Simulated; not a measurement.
The parent structure is La$_{2}$O$_{3}$ (space group P-3m1, No. 164; a = 3.9404 Å, c = 6.1880 Å).

Calculations: PBE (PAW, no spin-orbit coupling).

Carriers are added at fixed cell with a uniform background; the Fermi–Dirac width is that of 300 K.

One change was made to it. Results:

| quantity | base | after |
|---|---|---|
| Fermi level relative to the doped band's edge (positive inside the band; to 0.05 eV) | – | +0.10 eV |
| gap character | indirect, L → M | indirect, H–A (29 % along) → M |
| gap between the host's bands | 3.83 eV | 3.83 eV |

Task: Which change produced these results?
A. electrons 2.0×10^21 cm⁻³
B. holes 2.0×10^21 cm⁻³
C. holes 3.0×10^21 cm⁻³

Result: A, electrons 2.0×10^21 cm⁻³. For comparison, the gap between the host's bands in the other runs: holes 2.0×10^21 cm⁻³ gives 3.94 eV; holes 3.0×10^21 cm⁻³ gives 3.99 eV.

Carriers are added with a uniform compensating background; total energy and stress of such cells depend on the potential's zero and are not compared; many-body gap narrowing is missing at this level. Whether these cells are dynamically stable was not tested.
